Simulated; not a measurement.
A structure of (V,W)N alloy cell VWN2 (rock salt start) off equilibrium:

```xyz
16
Lattice="0.0000 4.2529 4.2529 4.2515 0.0014 4.2515 4.2529 4.2529 0.0000" Properties=species:S:1:pos:R:3 pbc="T T T"
W      0.0000     0.0000     0.0000
W      2.1265     2.1265     0.0000
V      2.1258     0.0007     2.1258
V      4.2522     2.1271     2.1258
W      0.0000     2.1265     2.1265
W      2.1265     4.2529     2.1265
V      2.1258     2.1271     4.2522
V      4.2522     4.2536     4.2522
N      2.1938     2.0591     2.1938
N      4.3202     4.1856     2.1938
N      4.1842     2.1951     4.1842
N      6.3107     4.3216     4.1842
N      2.1938     4.1856     4.3202
N      4.3202     6.3121     4.3202
N      4.1842     4.3216     6.3107
N      6.3107     6.4481     6.3107
```

Calculation: PBE (plane waves to 420 eV, PAW). Scalar-relativistic, without spin–orbit coupling; the runs are not spin-polarised. Its k-point mesh 5×5×5, Fermi–Dirac width 0.05 eV.

Problem. What forces act on the atoms (eV/Å, in the order given), and what is the pressure?

Solution. 
| atom | Fx | Fy | Fz |
|---|---|---|---|
| W1 | 0.000 | 0.000 | 0.000 |
| W2 | 0.000 | 0.000 | 0.000 |
| V3 | 0.000 | 0.000 | 0.000 |
| V4 | 0.000 | 0.000 | 0.000 |
| W5 | 0.000 | 0.000 | 0.000 |
| W6 | 0.000 | 0.000 | 0.000 |
| V7 | 0.000 | 0.000 | 0.000 |
| V8 | 0.000 | 0.000 | 0.000 |
| N9 | -0.450 | 0.450 | -0.450 |
| N10 | -0.450 | 0.450 | -0.450 |
| N11 | 0.450 | -0.450 | 0.450 |
| N12 | 0.450 | -0.450 | 0.450 |
| N13 | -0.450 | 0.450 | -0.450 |
| N14 | -0.450 | 0.450 | -0.450 |
| N15 | 0.450 | -0.450 | 0.450 |
| N16 | 0.450 | -0.450 | 0.450 |

Pressure: -3.63 GPa.
